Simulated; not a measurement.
Reference: RuP$_{2}$ (Pnnm), PBEsol, rigid bands (plane waves, PAW, scalar-relativistic); geometry: cell and atoms relaxed with PBEsol.

```
RuP2
1.0
    5.10320     0.00000     0.00000
    0.00000     5.86897     0.00000
    0.00000     0.00000     2.86214
P Ru
4 2
Direct
  0.33753   0.87183   0.50000
  0.66247   0.12817   0.50000
  0.83753   0.62817   0.00000
  0.16247   0.37183   0.00000
  0.50000   0.50000   0.50000
  0.00000   0.00000   0.00000
```

The band gap comes out as 0.46 eV, the electron conductivity mass is 0.71 mₑ and the Seebeck coefficient, n-type 1e19 cm⁻³ comes out as -334 μV/K.

### Question
Swap P for As, keeping the structure type. How do these values move?

### Answer
RuAs₂ (Pnnm): volume per atom 14.3 to 16.5 Å³; band gap falls slightly (0.464 eV to 0.439 eV); electron conductivity mass rises (0.71 mₑ to 0.77 mₑ); Seebeck coefficient, n-type 1e19 cm⁻³ rises in size (-334 μV/K to -355 μV/K).

Masses are for dilute carriers at 300 K, harmonic means over directions unless an axis is named. Seebeck coefficients are for the stated density at 300 K, with one relaxation time for all states and whether or not that doping can be reached. Spin-orbit coupling is left out.

Formula and space group known from diffraction (Crystallography Open Database), not checked to be the room-temperature form: RuAs2 (Pnnm), RuP2 (Pnnm).
